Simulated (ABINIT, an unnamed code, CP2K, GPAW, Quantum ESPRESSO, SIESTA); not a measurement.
**a (001) slab of CsBr (cut from a parent of space group no. 221; 6 atoms in the cell) computed with different codes at matched settings**

Self-consistent single point.

```xyz
6
Lattice="4.3256 0.0000 0.0000 0.0000 4.3256 0.0000 0.0000 0.0000 24.8141" Properties=species:S:1:pos:R:3 pbc="T T T"
Cs    -0.0395    -0.0047     9.1640
Cs     0.0437     0.0329    13.4609
Cs     0.0330    -0.0158    17.7815
Br     2.1459     2.1271     7.0313
Br     2.1100     2.1692    11.4076
Br     2.1954     2.1797    15.5970
```

All programs got the same cell, k-point mesh and kind of occupations (in the unnamed code's words: kpoints.mp_grid.grid = 3 3 1; scf.occupations.method = fermi_dirac; scf.occupations.width = 0.1 eV); potentials, basis and cutoffs are each program's usual ones.

```csv
code,model,largest force (eV/Å),cutoff
GPAW,"PBE, GPAW PAW datasets PBE (gpaw-data 1.0.1)",0.657,550 eV
CP2K,"PBE, GPW, DZVP-MOLOPT-SR-GTH basis, GTH-PBE potentials (GTH_POTENTIALS)",0.659,grid 500 Ry
SIESTA,"GGA PBE, numerical atomic orbitals DZP, PseudoDojo PBE standard norm-conserving potentials (rewritten from UPF to PSML)",0.541,grid 300 Ry
unnamed code,"PBE, PAW files",0.663,420 eV
Quantum ESPRESSO,"PBE, PseudoDojo standard norm-conserving (PBE) pseudopotentials",0.663,50 Ry
ABINIT,"PBE, norm-conserving pseudopotentials (PseudoDojo nc-sr-05 PBE standard)",0.662,50 Ry
```

Size of the force on each atom (eV/Å): Sizes of forces hide their directions.

| code | Cs1 | Cs2 | Cs3 | Br4 | Br5 | Br6 |
|---|---|---|---|---|---|---|
| GPAW | 0.602 | 0.484 | 0.288 | 0.333 | 0.368 | 0.657 |
| CP2K | 0.589 | 0.459 | 0.276 | 0.326 | 0.342 | 0.659 |
| SIESTA | 0.503 | 0.379 | 0.166 | 0.279 | 0.232 | 0.541 |
| unnamed code | 0.600 | 0.482 | 0.287 | 0.338 | 0.370 | 0.663 |
| Quantum ESPRESSO | 0.600 | 0.482 | 0.290 | 0.340 | 0.370 | 0.663 |
| ABINIT | 0.599 | 0.482 | 0.289 | 0.340 | 0.369 | 0.662 |

The spread over the programs that give each value: largest force within 0.122 eV/Å.

The starting cell comes from a database of computed structures (which also holds hypothetical and non-ambient phases and stackings), without a prior relaxation at this level. The slab is cut from that crystal, and its faces are unrelaxed. Its atoms were displaced at random. On the unnamed code's run: Spin polarisation is off, though cut faces can carry moments; the slab shows no gap. The cut is polar: layers of Cs and Br alternate, one face is all Br and the other all Cs. The missing gap comes from this termination, as bulk CsBr is a wide-gap insulator. No dipole correction was used, so the forces include the field across the periodic cell. Without a gap this mesh is coarse (it stands for a supercell whose shortest in-plane vector is 13 Å).

Q: Why do the programs differ, and what cannot be compared?

A: Differences of this kind can come from the potentials, where these differ, and from what each basis and cutoff leave unconverged. The zero of total energies and Fermi levels follows the potentials and each program's conventions, so they are not compared here. CP2K and SIESTA use small atom-centred bases, whose incompleteness enters pressures, forces and empty levels differently from a plane-wave cutoff. In the force vectors, SIESTA (by 0.147) lies more than 0.08 eV/Å from the median of the plane-wave programs.

The shared mesh is coarse (it stands for a supercell whose shortest vector is 13 Å), so the values are not converged in it.

Left out of this page: FLEUR (stopped by limits of time or memory).

The unnamed code is a program for electronic structure.

Keys are those of the unnamed code.
